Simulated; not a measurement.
Given:

```
CELL_PARAMETERS angstrom
     -0.06050     3.01368     3.01368
      3.01368    -0.06050     3.01368
      3.01368     3.01368    -0.06050
ATOMIC_POSITIONS crystal
  Zn 0.50174 0.50174 0.50174
  Te 0.24826 0.24826 0.24826
```

The numbers are results of r2SCAN with spin-orbit coupling, rigid bands (plane waves, PAW), not measurements. Condition of this run: uniaxial stress along [111] of 2 GPa (compression positive) (the target of the relaxation). How the cell was made: cell and atoms relaxed with r2SCAN, then loaded as said.

Question: What conductivity effective mass do dilute electrons have at 300 K, with σ averaged over directions?

Answer: 0.123 mₑ.

Question: Predict the hole conductivity mass (n e² τ/σ) at 300 K, again with σ averaged over directions.

Answer: 0.34 mₑ. The stress makes the holes strongly anisotropic: they are lighter along [111] than across it.

Question: And the band gap?

Answer: 1.50 eV at this level; semilocal functionals usually fall short of the measured gap.

Rigid bands, one relaxation time for all states, no polarons.
